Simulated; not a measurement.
Cell and atoms of beta Si3N4, O on a N site: The frame is taken from a snapshot of dynamics held at 100 K (mean kinetic temperature of the stretch 101 K), run with the CHGNet potential and a short-range wall. The name is that of the starting crystal, which the dynamics can distort; the cell is held at a set size, which can lie a per cent or two off the relaxed lattice, and any defect was built in by hand and is neutral. The stretch lasted under a few ps.

```yaml
crystal:
  lattice:
    - [7.77470, 0.00000, 0.00000]
    - [0.00000, 13.46617, 0.00000]
    - [0.00000, 0.00000, 8.90695]
  atoms:
    - { symbol: Si, position: [0.31502, 0.09510, 0.24920] }
    - { symbol: Si, position: [0.02349, 0.20077, 0.08140] }
    - { symbol: Si, position: [0.70718, 0.10863, 0.24743] }
    - { symbol: Si, position: [0.18455, 0.40990, 0.08738] }
    - { symbol: Si, position: [0.79115, 0.38793, 0.08684] }
    - { symbol: Si, position: [0.47103, 0.29739, 0.25176] }
    - { symbol: N, position: [0.50438, 0.16744, 0.24558] }
    - { symbol: N, position: [0.99578, 0.33393, 0.07988] }
    - { symbol: N, position: [0.13308, 0.16893, 0.25233] }
    - { symbol: N, position: [0.81800, 0.14877, 0.08009] }
    - { symbol: N, position: [0.19455, 0.48355, 0.25282] }
    - { symbol: N, position: [0.36759, 0.33325, 0.08514] }
    - { symbol: N, position: [0.30268, 0.02004, 0.08731] }
    - { symbol: N, position: [0.67747, 0.35608, 0.25127] }
    - { symbol: Si, position: [0.81966, 0.59349, 0.25283] }
    - { symbol: Si, position: [0.52736, 0.70367, 0.08820] }
    - { symbol: Si, position: [0.21110, 0.61396, 0.25638] }
    - { symbol: Si, position: [0.69011, 0.90846, 0.07925] }
    - { symbol: Si, position: [0.29590, 0.88548, 0.08044] }
    - { symbol: Si, position: [0.97758, 0.79674, 0.24707] }
    - { symbol: N, position: [0.00449, 0.66788, 0.25068] }
    - { symbol: N, position: [0.50602, 0.83373, 0.07575] }
    - { symbol: N, position: [0.63404, 0.66670, 0.25789] }
    - { symbol: N, position: [0.32182, 0.64926, 0.08512] }
    - { symbol: N, position: [0.68889, 0.98136, 0.24871] }
    - { symbol: N, position: [0.86756, 0.83394, 0.08188] }
    - { symbol: N, position: [0.80478, 0.52021, 0.08322] }
    - { symbol: N, position: [0.18452, 0.85348, 0.24281] }
    - { symbol: Si, position: [0.31114, 0.08924, 0.58293] }
    - { symbol: Si, position: [0.02517, 0.20337, 0.41186] }
    - { symbol: Si, position: [0.70554, 0.11219, 0.57728] }
    - { symbol: Si, position: [0.18626, 0.41087, 0.42203] }
    - { symbol: Si, position: [0.78902, 0.39137, 0.41579] }
    - { symbol: Si, position: [0.47136, 0.29356, 0.58398] }
    - { symbol: N, position: [0.49819, 0.16831, 0.58644] }
    - { symbol: N, position: [0.99661, 0.33675, 0.41904] }
    - { symbol: N, position: [0.12858, 0.16547, 0.58054] }
    - { symbol: N, position: [0.81490, 0.14628, 0.41615] }
    - { symbol: N, position: [0.18560, 0.48118, 0.58953] }
    - { symbol: N, position: [0.36322, 0.32892, 0.41862] }
    - { symbol: N, position: [0.31643, 0.02097, 0.41350] }
    - { symbol: N, position: [0.68176, 0.35435, 0.58879] }
    - { symbol: Si, position: [0.81580, 0.58975, 0.58782] }
    - { symbol: Si, position: [0.52656, 0.70407, 0.42064] }
    - { symbol: Si, position: [0.20894, 0.61534, 0.58813] }
    - { symbol: Si, position: [0.68731, 0.91076, 0.41422] }
    - { symbol: Si, position: [0.29400, 0.88808, 0.41316] }
    - { symbol: Si, position: [0.98086, 0.79780, 0.58152] }
    - { symbol: N, position: [0.99630, 0.66629, 0.58156] }
    - { symbol: N, position: [0.49851, 0.83396, 0.41091] }
    - { symbol: N, position: [0.62793, 0.66222, 0.59204] }
    - { symbol: N, position: [0.31997, 0.64682, 0.42144] }
    - { symbol: N, position: [0.68845, 0.98129, 0.58319] }
    - { symbol: N, position: [0.87259, 0.83415, 0.41330] }
    - { symbol: N, position: [0.81354, 0.51845, 0.42091] }
    - { symbol: N, position: [0.18541, 0.85756, 0.57630] }
    - { symbol: Si, position: [0.31247, 0.08940, 0.91331] }
    - { symbol: Si, position: [0.02036, 0.19417, 0.74837] }
    - { symbol: Si, position: [0.70498, 0.10906, 0.91573] }
    - { symbol: Si, position: [0.19287, 0.41537, 0.75458] }
    - { symbol: Si, position: [0.78215, 0.38971, 0.75257] }
    - { symbol: Si, position: [0.47309, 0.29531, 0.91910] }
    - { symbol: N, position: [0.49917, 0.16413, 0.91379] }
    - { symbol: O, position: [0.99711, 0.32956, 0.75340] }
    - { symbol: N, position: [0.13118, 0.16823, 0.91131] }
    - { symbol: N, position: [0.81867, 0.13978, 0.74803] }
    - { symbol: N, position: [0.18650, 0.48104, 0.91883] }
    - { symbol: N, position: [0.36862, 0.33317, 0.75302] }
    - { symbol: N, position: [0.30040, 0.01625, 0.75157] }
    - { symbol: N, position: [0.68130, 0.34954, 0.91784] }
    - { symbol: Si, position: [0.82035, 0.58895, 0.91623] }
    - { symbol: Si, position: [0.52085, 0.70357, 0.75272] }
    - { symbol: Si, position: [0.20853, 0.61157, 0.92275] }
    - { symbol: Si, position: [0.68494, 0.91043, 0.74228] }
    - { symbol: Si, position: [0.29312, 0.88777, 0.74657] }
    - { symbol: Si, position: [0.98038, 0.79512, 0.91079] }
    - { symbol: N, position: [0.00118, 0.66462, 0.91541] }
    - { symbol: N, position: [0.49717, 0.83292, 0.74327] }
    - { symbol: N, position: [0.62696, 0.66368, 0.91682] }
    - { symbol: N, position: [0.31029, 0.64640, 0.75355] }
    - { symbol: N, position: [0.68991, 0.98253, 0.91157] }
    - { symbol: N, position: [0.87483, 0.83477, 0.74427] }
    - { symbol: N, position: [0.81584, 0.51467, 0.75360] }
    - { symbol: N, position: [0.17916, 0.85873, 0.91356] }
```

The numbers are results of PBE, scalar-relativistic without spin-orbit coupling (plane waves to 420 eV, PAW), not measurements. Sampling: a 2×2×2 Γ-centred mesh; Fermi-Dirac width 0.02 eV; collinear spin, started from a total moment of 1 μB (the moments died out).

Q: What static pressure (without the ions' kinetic part) does the frame have on this sampling and cutoff?

A: -7.62 GPa

Q: Give the DFT forces beside those of the CHGNet potential, and the mean absolute difference of the components.

A: 
```
atom     Fx     Fy     Fz  Fx CHGNet  Fy CHGNet  Fz CHGNet
----  -----  -----  -----  ---------  ---------  ---------
Si1    0.81  -1.41  -0.09       0.74      -1.15      -0.17
Si2   -0.01   0.94  -0.08      -0.17       0.76       0.01
Si3    0.37   1.52  -0.07       0.13       1.21      -0.14
Si4   -0.43  -0.13   0.13      -0.43      -0.24       0.17
Si5   -0.52   0.10  -0.57      -0.34       0.16      -0.31
Si6    0.89  -0.15  -0.15       0.94      -0.34      -0.13
N7    -0.50   0.08   0.23      -0.37       0.14       0.34
N8     0.79  -0.18   0.30       0.75      -0.09       0.28
N9    -0.46   0.19  -1.19      -0.45       0.15      -0.92
N10   -0.45  -0.73   0.34      -0.25      -0.68       0.19
N11   -0.31  -0.35   0.24      -0.09      -0.43       0.08
N12   -0.24   0.00  -0.06      -0.10       0.16      -0.18
N13    0.50  -0.27  -1.06       0.26       0.04      -0.72
N14   -0.09  -0.18   0.26      -0.16       0.00       0.17
Si15  -0.23  -1.04  -0.03      -0.23      -0.73      -0.06
Si16   0.20  -0.30  -0.52       0.20      -0.19      -0.57
Si17   0.42   0.17  -0.84       0.14       0.15      -0.61
Si18  -0.84   0.90  -0.11      -0.65       0.65      -0.16
Si19  -0.16   1.11  -0.06      -0.11       1.00      -0.14
Si20   0.31   0.61  -0.11       0.31       0.59      -0.09
N21   -0.07  -0.29  -0.05       0.00      -0.38      -0.17
N22   -0.63   0.04   0.33      -0.46      -0.01       0.38
N23   -0.10   0.22  -0.78      -0.23       0.12      -0.50
N24   -0.65  -0.27   0.66      -0.60      -0.47       0.36
N25    0.01  -0.44  -0.53       0.11      -0.47      -0.34
N26    1.27  -0.92  -0.60       1.15      -0.74      -0.42
N27    0.65  -0.33   0.66       0.44      -0.19       0.37
N28   -0.27  -0.45   1.04      -0.17      -0.27       0.75
Si29   0.62  -0.14  -0.05       0.58      -0.24      -0.13
Si30  -1.12   0.87   1.25      -1.14       0.74       0.96
Si31  -0.06   0.15   1.16      -0.14      -0.05       0.88
Si32  -0.67  -0.11  -0.64      -0.63      -0.25      -0.53
Si33  -0.04  -1.09   0.78       0.07      -0.84       0.45
Si34   0.73   1.41   0.61       0.73       1.15       0.32
N35    0.07  -1.74  -0.21       0.04      -1.37      -0.29
N36    0.29  -0.71  -0.07       0.29      -0.53      -0.02
N37   -0.20   0.23   0.17      -0.40       0.34       0.22
N38    0.63   0.27  -0.85       0.60       0.11      -0.60
N39    0.13   0.82  -0.50       0.15       0.44      -0.22
N40    0.03   0.45   0.09       0.15       0.50       0.18
N41   -0.10  -0.53   0.29      -0.25      -0.18       0.27
N42   -0.67  -0.44  -1.18      -0.50      -0.28      -0.74
Si43  -0.20  -0.23  -0.16      -0.24      -0.03      -0.32
Si44  -0.27  -0.21   0.43      -0.18      -0.06       0.42
Si45  -0.73  -0.65  -0.54      -0.70      -0.36      -0.53
Si46  -0.36  -0.53   0.05      -0.19      -0.53       0.01
Si47  -0.06   0.62  -1.07      -0.01       0.57      -0.80
Si48  -0.12   0.04  -0.77       0.00       0.05      -0.63
N49    1.02   0.27   0.22       0.87       0.08       0.34
N50    0.85   0.05   0.30       0.63      -0.06       0.21
N51   -0.08   0.43  -0.96      -0.18       0.24      -0.69
N52    0.08   0.29   0.18      -0.02      -0.04       0.23
N53   -0.25   0.44  -1.30      -0.08       0.42      -1.07
N54   -0.21   0.14   0.32      -0.07       0.17       0.22
N55    0.13   0.96  -0.47      -0.02       0.83      -0.26
N56   -0.75  -0.92   0.81      -0.52      -0.57       0.58
Si57   0.24  -0.37   1.12       0.27      -0.38       0.98
Si58  -0.07   0.49  -0.49      -0.15       0.02      -0.41
Si59   0.35   1.23  -0.24       0.21       0.88      -0.08
Si60   0.04  -1.28  -0.31       0.31      -1.06      -0.27
Si61  -0.09  -1.28   0.29      -0.33      -0.87       0.31
Si62   0.45  -0.32  -0.22       0.55      -0.40       0.04
N63   -0.15   0.23   0.10      -0.16       0.27       0.09
O64   -0.03   0.36  -0.16       0.07       0.38      -0.20
N65    0.04  -0.16   0.80      -0.18       0.02       0.48
N66   -0.24   0.58  -0.22      -0.08       0.58      -0.20
N67   -0.05   0.43   0.76      -0.01       0.10       0.50
N68   -0.44   0.20  -0.22      -0.48       0.29      -0.18
N69    0.67   0.88  -0.91       0.40       0.98      -0.72
N70    0.15   0.30   0.33       0.20       0.36       0.04
Si71  -1.36   0.30   0.39      -1.22       0.35       0.46
Si72  -0.16  -0.64   0.38      -0.16      -0.38       0.35
Si73   0.31   0.41  -0.30       0.20       0.49      -0.09
Si74   0.13  -0.61   1.39       0.12      -0.67       1.24
Si75  -0.56  -0.26   0.04      -0.42      -0.16       0.06
Si76  -0.52   0.72   0.67      -0.32       0.68       0.54
N77    0.30   0.43   0.17       0.32       0.24       0.12
N78    0.56   0.34   0.22       0.44       0.26       0.18
N79    0.68   0.03   0.26       0.40      -0.05       0.09
N80    1.08   0.73   0.40       0.75       0.24       0.33
N81   -0.25  -1.45   0.34      -0.09      -1.29       0.19
N82   -0.63   0.13   0.53      -0.38       0.14       0.39
N83    0.34   0.99  -0.26       0.35       0.71      -0.16
N84    0.21  -1.00  -0.01       0.20      -0.76       0.02
```
(forces in eV/Å)
Mean absolute difference 0.137 eV/Å against an r.m.s. DFT component of 0.59 eV/Å.
